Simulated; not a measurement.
Base system: Na$_{2}$S in the anti-fluorite structure (space group Fm-3m, No. 225; a = 6.501 Å). Axes: x, y, z lie along the cube axes.

Level of theory: PBEsol (plane waves to 420 eV, PAW, no SOC).

Modification: tensor shear ε_xy = +2.00 % (engineering shear γ = 0.0400); the atoms relax in the strained cell.

**Question.** Predict the stress tensor and what it implies for the stiffness.

**Answer.** Stress of the strained cell less that of the base (GPa, compression positive):
```
   0.02   -0.71    0.00
  -0.71    0.02    0.00
   0.00    0.00    0.03
```

Then −Δσ/γ with γ = 2ε = 0.0400 gives secant stiffness values (nonlinear terms included at this strain): C66 ≈ 18 GPa.

No phonon test of stability was made.

The program is an electronic-structure code.
